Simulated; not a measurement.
Start from LiF in the rock salt structure (space group Fm-3m, No. 225).

```
CELL_PARAMETERS angstrom
      0.00000     2.00387     2.00387
      2.00387     0.00000     2.00387
      2.00387     2.00387     0.00000
ATOMIC_POSITIONS crystal
  Li 0.00000 0.00000 0.00000
  F  0.50000 0.50000 0.50000
```

The other end (x = 1) is NaF in the rock salt structure (space group Fm-3m, No. 225): 12.40 Å³/atom, gap 6.20 eV.

Level of theory: plane-wave PAW DFT at the PBEsol level (unnamed code 420 eV), no SOC.

Na replaces a fraction x of Li; each row is one arrangement (x, atoms in the cell, starting space group or random), fully relaxed.

One change was made to it. Results:

The mixing energy amounts to +51 meV/atom; the mean first-shell distances is Li–F 2.258 Å (end compound 2.004 Å), Na–F 2.258 Å (end compound 2.315 Å).

**Question.** Which of these changes matches the shifts?
(A) x(Na) = 0.667, 6 atoms, P-3m1
(B) x(Na) = 0.25, 8 atoms, C2/m
(C) x(Na) = 0.75, 8 atoms, I4/mmm
(D) x(Na) = 0.75, 8 atoms, Pm-3m

**Answer.** D, x(Na) = 0.75, 8 atoms, Pm-3m. For comparison, the mixing energy in the other runs: x(Na) = 0.75, 8 atoms, I4/mmm gives +37 meV/atom; x(Na) = 0.667, 6 atoms, P-3m1 gives +36 meV/atom; x(Na) = 0.25, 8 atoms, C2/m gives +38 meV/atom.

Each cell is one ordered arrangement of few atoms, which overstates ordering effects compared with a random alloy. Stability against distortions was not tested.
